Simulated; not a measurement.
# KBr: pressure series

The reference is KBr in the rock salt structure (space group Fm-3m, No. 225; a = 6.549 Å).

Cell and atoms are relaxed at each pressure.

Calculations: PBEsol (plane waves to 420 eV, PAW, no SOC).

Candidates:
(a) pressure 1.5 GPa
(b) pressure 5 GPa
(c) pressure 3 GPa

Base values:

Band gap: 4.34 eV

Q: Order them by band gap, lowest first.

A: (a) pressure 1.5 GPa (4.55 eV), (c) pressure 3 GPa (4.72 eV), (b) pressure 5 GPa (4.92 eV)

Load acts through the strain it causes; cell and atoms are relaxed under it. Stability against distortions was not tested. All cells keep the rock salt structure; real KBr changes to the CsCl structure under pressure, so the values at 3 and 5 GPa are for a metastable phase. The CsCl phase was not computed.

The program is a code for electronic structure.
